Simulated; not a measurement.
NbN in the rock salt structure (space group Fm-3m, No. 225)

```cif
data_NNb
_chemical_formula_sum 'N1 Nb1'
_space_group_name_H-M_alt 'P 1'
_space_group_IT_number 1
_cell_length_a 3.11921
_cell_length_b 3.11921
_cell_length_c 3.11921
_cell_angle_alpha 60.000
_cell_angle_beta 60.000
_cell_angle_gamma 60.000
loop_
_space_group_symop_operation_xyz
  'x, y, z'
loop_
_atom_site_label
_atom_site_type_symbol
_atom_site_fract_x
_atom_site_fract_y
_atom_site_fract_z
_atom_site_occupancy
N1 N 0.00000 0.00000 0.00000 1
Nb1 Nb 0.50000 0.50000 0.50000 1
```

The values are results of Kohn–Sham DFT with the r2SCAN functional, run with PAW and 500 eV plane waves, no spin-orbit coupling, not measurements. k-mesh 18×18×18 (Γ-centred); smearing 0.05 eV (Fermi–Dirac).

The volume per atom is 10.73 Å³. The density is 8.27 g/cm³ and the band gap comes out as zero. The total energy comes out as -2475.328 eV/atom (σ→0; compares only within this code and set-up).

Stability against distortions was not tested. The final runs are not spin-polarised.
